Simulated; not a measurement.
A periodic model of amorphous silicon carbide (Si₂₄C₄₀):

```xyz
64
Lattice="9.0616 -0.1696 0.0545 -0.1696 8.6631 0.0370 0.0545 0.0370 8.8071" Properties=species:S:1:pos:R:3 pbc="T T T"
Si     2.0650     5.4538     0.8962
Si     4.5877     2.9742     1.9284
Si     3.3372     1.7623     4.9291
Si    -0.0456     7.2242     8.6483
Si     0.3644     6.1822     5.7161
Si     7.3466     2.7435     6.8725
Si     2.9896     8.5267     1.8156
Si     0.8935     4.1518     7.9660
Si     5.4586     7.5652     4.0975
Si     6.4313     4.9450     0.5230
Si     5.0202     4.0710     4.6752
Si     2.7815     6.3298     3.8463
Si     8.3032     2.2147     3.7852
Si     4.4411     6.5737     1.2651
Si     5.2556     8.4030     7.8330
Si     2.2618     3.3563     2.6399
Si     1.4891     0.4452     4.2551
Si     0.5258     1.2491     1.1862
Si     5.3165     0.7093     5.4546
Si     6.7018     5.8060     6.4638
Si     8.6438     7.8325     2.8890
Si    -0.0033     4.5985     2.0758
Si     7.2283     6.0779     3.6527
Si     8.3122     0.0637     6.1722
C      6.1117     1.9648     1.7348
C      4.9691     3.9986     6.9559
C      3.6574     1.5440     0.9443
C      0.8987     0.7022     7.0276
C      3.6366     4.1603     7.3285
C      5.9048     0.6598     1.1937
C      2.9795     2.8481     0.8277
C      6.6364     8.2398     0.9907
C      2.7828     3.9379     8.6038
C      4.1361     7.6952     6.4183
C      2.7016     7.8773     6.2441
C      1.7828     5.1523     2.7370
C      0.5947     1.5957     8.0562
C      8.8194     2.5645     7.9588
C      7.1714     4.0866     2.2484
C      8.2062     6.9703     6.9179
C      4.6519     0.6348     0.3980
C      7.6893     3.4392     5.1167
C      1.5272     4.9796     6.4343
C      3.8072     5.4714     5.1937
C      6.6576     0.9024     6.7601
C      5.9898     4.8660     2.9236
C      8.6501     0.4356     4.3470
C      0.2261     5.4084     0.3921
C      0.5391     2.7583     2.3788
C      7.8225     4.9673     5.1096
C      1.8222     7.4456     5.0590
C      2.7826     7.0557     0.4706
C      1.8347     7.7282     8.4591
C      6.0010     7.0426     0.3355
C      7.0863     2.5976     2.4427
C      1.8636     8.4509     7.2724
C      4.8498     6.5436     5.6792
C      8.0831     8.2774     1.1410
C      6.2805     4.2095     7.5838
C      4.0313     7.4188     2.8931
C      3.8055     2.9350     3.6609
C      4.9690     4.8228     1.7311
C      2.9018     4.8492     6.2659
C      1.4814     0.0833     2.4232
```

Calculation: PBE, scalar-relativistic without spin-orbit coupling (plane waves to 420 eV, PAW).

It comes from a melt-quench run on a machine-learned potential (CHGNet), relaxed afterwards by DFT. The hot cell started wider than the set density and was brought back towards it in steps. It is the lowest in DFT energy of 2 quenches. It is a model cell: composition and starting density were chosen by hand, and all elements were melted together. No dispersion term was used. A short ab initio anneal came between quench and relaxation. Its density started from a set value of 2.77 and ended at 2.77 g/cm³. The simulated quench (nominally 430 K/ps over its main leg) is rapid and tends to freeze in more defects than a deposited or slowly cooled glass has. A cell of this size samples the disorder only roughly. The volume was held where the preparation left it and the shape relaxed, at a PBE pressure of -0.3 GPa (tension). Stress components on the final sampling reach 0.5 GPa. On a 2×2×2 Γ-centred mesh force components of up to 0.17 eV/Å stay, since the relaxation ran on one k-point at (1/4, 1/4, 1/4).

Bonds are counted up to Si-Si 2.66 Å, Si-C 2.28 Å, C-C 1.76 Å.

Q: Give the coordination numbers, mean bond lengths and angles.

A: 
* **Mean coordination of Si**: 4.75 (2 with 3, 10 with 4, 5 with 5, 6 with 6, 1 with 7)
* **Mean coordination of C**: 3.60 (1 with 2, 14 with 3, 25 with 4)
* **Mean Si-C bond**: 1.933 Å (spread 0.079 Å, 86 counted)
* **Mean C-C bond**: 1.474 Å (spread 0.059 Å, 29 counted)
* **Mean Si-Si bond**: 2.477 Å (spread 0.115 Å, 14 counted)
* **Bond angle at Si**: mean 100.9°, spread 28.7°
* **Bond angle at C**: mean 110.8°, spread 17.4°
